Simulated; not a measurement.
The parent structure is Mg2Ge in the anti-fluorite structure (space group Fm-3m, No. 225; a = 6.364 Å).

Levels (PAW): PBEsol (420 eV, spin-orbit coupling left out); HSE06+SOC (420 eV, spin-orbit coupling included).

The geometry is relaxed with PBEsol.

```
Quantity                                    Value
----------------------------  -------------------
PBEsol band gap                           0.08 eV
PBEsol valence-band top at Γ  0.00, 0.00, 0.00 eV
```

With HSE06+SOC at the same geometry, the band gap rises by 0.36 eV (0.08 eV → 0.44 eV); the valence-band top at Γ (three highest Kramers pairs, from the VBM) goes from 0.00, 0.00, 0.00 eV to 0.00, 0.00, -0.21 eV. The threefold valence maximum splits by Δso ≈ 0.21 eV.

Single points use the geometry relaxed with PBEsol. The hybrid gap comes from the SCF mesh plus the semilocal run's edge points and a few special points and is an upper bound. The spin-orbit shifts are approximate. Whether these cells are dynamically stable was not tested. The zero or small gap of Mg2Ge can change with the level of theory.
